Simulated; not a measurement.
Step 3 of the relaxation of C on the Se site + 1 H in monolayer 1H WSe2, charge 0: positions (Å) and forces (eV/Å). All values below come from PBE, PAW (plane waves to 420 eV). 3×3×1 Γ-centred k-points, spin-polarised from a moment of 1 μB. The relaxation began from host sites, with small random moves. Other starts of this defect can end lower.

```
49
Lattice="13.2809 0.0000 0.0000 -6.6404 11.5016 0.0000 0.0000 0.0000 20.0000" Properties=species:S:1:pos:R:3:forces:R:3 pbc="T T T"
W      0.0951     1.8669    10.0909    0.8087   -0.4034    0.1345
C      1.6803     0.9870    11.3140   -0.2552   -0.1821   -3.1589
Se     1.6782     0.9592     8.3354   -0.1096    0.0375   -0.5189
W     -1.6602     4.7988    10.0076   -0.0271    0.0105   -0.0637
Se     0.0350     3.8404    11.6888   -0.1262   -0.0911    0.2253
Se     0.0354     3.8557     8.2973    0.2550    0.1764   -0.0822
W     -3.3208     7.6622     9.9963   -0.0122    0.0060    0.0108
Se    -1.6589     6.7121    11.6812   -0.0124   -0.0052    0.0046
Se    -1.6581     6.7089     8.3208   -0.0155    0.0049   -0.0081
W     -4.9930    10.6194    10.0462    0.0453    0.8218    0.3914
Se    -3.3493     9.5985    11.6635    0.1785    0.0682    0.3517
Se    -3.3305     9.5880     8.3307   -0.1306    0.1670    0.2473
W      3.2309     1.8814    10.1001   -0.4071   -0.2919   -0.0031
Se     4.9701     0.9791    11.6971   -0.0080   -0.3009    0.1267
Se     4.9614     0.9664     8.3435   -0.2289    0.1024    0.3012
W      1.6755     4.7919    10.0067    0.0064    0.0179    0.1023
Se     3.3362     3.8368    11.7033   -0.2330    0.0422    0.1053
Se     3.3228     3.8118     8.3369   -0.0027   -0.1998    0.2704
W     -0.0023     7.6672     9.9979    0.0058    0.0261    0.0289
Se     1.6607     6.7111    11.6739    0.0291    0.0014    0.0474
Se     1.6569     6.7100     8.3178    0.0261   -0.0307    0.0258
W     -1.6642    10.5480    10.0105    0.0152   -0.0397    0.0298
Se    -0.0017     9.5827    11.6808   -0.0404    0.0174    0.0206
Se    -0.0097     9.5882     8.3217   -0.0358    0.0227    0.0327
W      6.6394     1.9213    10.0001    0.0389    0.0150    0.0123
Se     8.2981     0.9550    11.6736   -0.0112   -0.0066    0.0492
Se     8.2903     0.9531     8.3197   -0.0273   -0.0162   -0.0160
W      4.9815     4.7914     9.9989    0.0477    0.0466    0.0195
Se     6.6451     3.8358    11.6817   -0.0456   -0.0046   -0.0090
Se     6.6377     3.8358     8.3222   -0.0246   -0.0369    0.0031
W      3.3205     7.6676     9.9963   -0.0103    0.0139    0.0179
Se     4.9812     6.7080    11.6759   -0.0325    0.0281    0.0422
Se     4.9804     6.7097     8.3205   -0.0447   -0.0368   -0.0384
W      1.6569    10.5386     9.9994    0.0099    0.0133    0.0212
Se     3.3189     9.5806    11.6812    0.0011    0.0297   -0.0010
Se     3.3212     9.5883     8.3232   -0.0255   -0.0035   -0.0201
W      9.9466     1.9163     9.9968   -0.0286    0.0574   -0.0188
Se    11.6157     0.9807    11.6913    0.1343   -0.2273    0.1780
Se    11.6104     0.9136     8.2899    0.0181   -0.1907   -0.1276
W      8.2961     4.7948    10.0007   -0.0116    0.0222    0.0155
Se     9.9602     3.8291    11.6791    0.0307    0.0276    0.0009
Se     9.9421     3.8433     8.3195   -0.0827    0.0964   -0.0351
W      6.6360     7.6632     9.9958    0.0294    0.0284    0.0042
Se     8.2988     6.7123    11.6775   -0.0029    0.0100    0.0169
Se     8.2988     6.7102     8.3232   -0.0030    0.0191   -0.0332
W      4.9741    10.5509    10.0099    0.0363   -0.0044    0.0608
Se     6.6318     9.5952    11.6631    0.0560    0.0775    0.3807
Se     6.6431     9.5872     8.3300    0.1179    0.1603    0.2006
H     -1.2368     2.6216     8.7937    0.1043   -0.0961    0.6544
```

The cell's energy here lies 1.96 eV above the relaxed end, reached after 12 steps.
